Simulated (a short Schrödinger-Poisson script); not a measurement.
System: gated Al0.25Ga0.75N/GaN polarisation-induced gas, at 20 K.

```
layer       material  thickness (nm)  Na (cm⁻³)
-----  -------------  --------------  ---------
1      Al0.25Ga0.75N              10          -
2                GaN            6000       8e15
```

The device is made up for the run: typed textbook-type constants, with dimensions and the other settings drawn at random. Al0.25Ga0.75N: permittivity 9.35, conduction-band edge (eV) 0.336, gap (eV) 3.91, electron mass (mₑ) 0.23, Nv at 300 K (cm⁻³) 4.6e19. GaN: permittivity 9.5, conduction-band edge (eV) 0, gap (eV) 3.43, Nv at 300 K (cm⁻³) 4.6e19.

Channel valleys (confinement mass, in-plane density-of-states mass, number): Γ 0.2, 0.2, 1. At the gate the conduction-band edge of layer 1 lies 1.17 eV − eVg above the Fermi level of the channel; the field vanishes at the back. Sheet of polarisation charge: +1.2e13 e/cm² at 10 nm from the gate. The barrier under the gate holds no holes. Gaps are held at their typed values at every temperature. Mesh 0.08 nm at interfaces.

From a short Schrödinger-Poisson script (our own, NumPy): 1D Poisson equation in equilibrium, electrons quantum, Hartree (BenDaniel-Duke, 40 states a valley, the channel's in-plane mass for all, wave functions free to enter the barrier), parabolic valleys, classical holes, full ionisation, no traps, pinning or gate leakage.

The same stack at other levels of the model or other numerical settings:

| run | sheet density of all electrons at Vg = 0.5 V (cm⁻²) | sheet density of all electrons at Vg = -1 V (cm⁻²) | capacitance at Vg = 0.5 V (μF/cm²) | centroid of the channel electrons at Vg = 0.5 V (nm) | rough cost against the base |
|---|---|---|---|---|---|
| base | 8.17e12 | 1.37e12 | 0.760 | 1.62 | about 1 |
| electrons treated as classical, Boltzmann | 9.57e12 | 1.89e12 | 0.821 | 0.11 | 0.02 |
| electrons treated as classical, Fermi-Dirac | 8.23e12 | 1.52e12 | 0.730 | 1.37 | 0.1 |
| electrons treated as quantum, Hartree plus LDA exchange-correlation | 8.38e12 | 1.47e12 | 0.762 | 1.47 | about 1 |
| mesh six times as coarse | 8.17e12 | 1.37e12 | 0.761 | 1.56 | 0.2 |
| one subband a valley | 8.16e12 | 1.37e12 | 0.755 | 1.56 | 0.3 |

The classical rows ignore confinement, and Boltzmann statistics overrate the density once the band edge passes the Fermi level.
